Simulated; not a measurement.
System: rutile FeF2. Method: r²SCAN-D4 (plane waves, PAW).

Settings: plane-wave cutoff 560 eV, 12×12×16 k mesh (along the axes of the cell as run), Fermi–Dirac smearing 0.05 eV, spin-polarised with parallel moments, scalar-relativistic PAW data made under PBE.

Properties against volume:

Shape and atoms are relaxed at each volume.

```csv
V (Å³/atom),P (GPa),direct gap at Γ (eV),smallest gap on the k mesh (eV),c (Å)
11.509,4.99,1.561,1.102,3.320
11.749,2.35,1.560,1.097,3.329
11.989,-0.01,1.560,1.094,3.339
12.229,-2.14,1.560,1.094,3.350
12.469,-4.06,1.562,1.096,3.362
```

The fundamental gap (1.09 eV at the equilibrium volume, on the SCF mesh) lies elsewhere than Γ–Γ.

Measured, for comparison: band gap 3.4 eV (temperature not stated, no zero-point or thermal correction; as tabulated in Kim et al. (2020), doi:10.1038/s41597-020-00723-8).

Note: the magnetic order was assumed, not searched for or taken from measurement; the relaxation could not lower the start's symmetry, so the cell can be a saddle point above a distorted one; without U or exact exchange, gaps and moments of open d shells tend to come out too small; the bulk modulus comes from volumes at which shape and atoms were relaxed.
